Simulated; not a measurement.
Consider a (001) superlattice of 6 layers of CdS and 6 of LaN (both in the rock salt type), in-plane lattice that of LaN; the cell holds Cd6S6La6N6 (CdS held in this type, which need not be the stable form).

Method: PBE (plane waves to 420 eV, PAW). Spin–orbit coupling is left out; PBE gaps are too small against experiment. Its k-point mesh 8×8×1, Fermi–Dirac width 0.01 eV.

**Question.** Predict its period and gap.

**Answer.** 
```
Quantity                                                                                             Result
----------------------------------------------------------------------  -----------------------------------
period                                                                                              33.00 Å
in-plane lattice vector                                                                             3.755 Å
strain of bulk CdS held on this lattice, in plane and along the normal                -3.36 %, then +3.08 %
PBE gap of the superlattice over the mesh and listed points off it      closed, bands overlapping by 0.2 eV
```
